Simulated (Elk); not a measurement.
Worked example: self-consistent single point of Li2O (Fm-3m, 3 atoms in the cell) in Elk.

Method of the run: LDA (PW92), all-electron FP-LAPW, Elk's shipped species files, default APW+lo basis in Elk 10.2.4.

```
CELL_PARAMETERS angstrom
      0.00000     2.30884     2.30884
      2.30884     0.00000     2.30884
      2.30884     2.30884     0.00000
ATOMIC_POSITIONS crystal
  Li 0.25000 0.25000 0.25000
  Li 0.75000 0.75000 0.75000
  O  0.00000 0.00000 0.00000
```

Reference input (self-consistent single point, DFT, PBE, all-electron FP-LAPW, Elk's shipped species files, default APW+lo basis): xctype = 20; swidth = 0.000367493 Ha; ngridk = 12 12 12; rmtscf = 0.98; maxscl = 100. This run's input differs from it in these lines:

```diff
@@ -2,5 +2,2 @@
   0
-
-xctype
-  20
```

Log, with long lists cut:

```
│ Self-consistent loop started │
│ Loop number : 1 │
 total energy                :     -93.5121813412
│ Loop number : 2 │
 total energy                :     -93.4193947276
RMS change in Kohn-Sham potential (target) :   0.2895618967     (  0.1000000000E-05)
Absolute change in total energy (target)   :   0.9278661366E-01 (  0.1000000000E-03)
│ Loop number : 3 │
 total energy                :     -91.6692442185
RMS change in Kohn-Sham potential (target) :   0.1385766216     (  0.1000000000E-05)
Absolute change in total energy (target)   :    1.773347163     (  0.1000000000E-03)
│ Loop number : 4 │
   [... lines left out ...]
Absolute change in total energy (target)   :   0.1086094584E-02 (  0.1000000000E-03)
│ Loop number : 12 │
 total energy                :     -89.7725114199
RMS change in Kohn-Sham potential (target) :   0.9212124714E-06 (  0.1000000000E-05)
Absolute change in total energy (target)   :   0.3404151807E-03 (  0.1000000000E-03)
│ Loop number : 13 │
 total energy                :     -89.7725061743
RMS change in Kohn-Sham potential (target) :   0.2426668250E-06 (  0.1000000000E-05)
Absolute change in total energy (target)   :   0.9034940800E-04 (  0.1000000000E-03)
Convergence targets achieved

│ Loop number : 14 │

Energies :
 Fermi                       :     0.305059664250E-01
 total energy                :     -89.7725071568

Density of states at Fermi energy :   0.2721955471E-06
 (states/Hartree/unit cell)

Estimated indirect band gap :   0.1768474248
 from k-point      1 to k-point     43
Estimated direct band gap   :   0.1926733196
 at k-point      1

Charges :
 core                        :    2.000000000
 valence                     :    12.00000000
 interstitial                :    1.898816556
 muffin-tins (core leakage)
  species :    1 (Li)
   atom    1                 :    2.242482394     (   0.000000000    )
   atom    2                 :    2.242482394     (   0.000000000    )
  species :    2 (O)
   atom    1                 :    7.616218657     (  0.1458440479E-07)
 total in muffin-tins        :    12.10118344
 total calculated charge     :    14.01198281
 total charge                :    14.00000000
 error                       :   0.1198281162E-01

│ Self-consistent loop stopped │
```

The run converged in 14 iterations. The count includes the last loop, which Elk runs after its targets are met. Against the reference run the gap on the mesh goes from 5.019 to 4.812 eV.

The starting cell has typed, rounded lattice constants, without a prior relaxation at this level. Its lattice was rescaled by a random factor within 2.5 % of one. Values depend on the basis (sphere radii, cutoffs, local orbitals), which need not be converged.
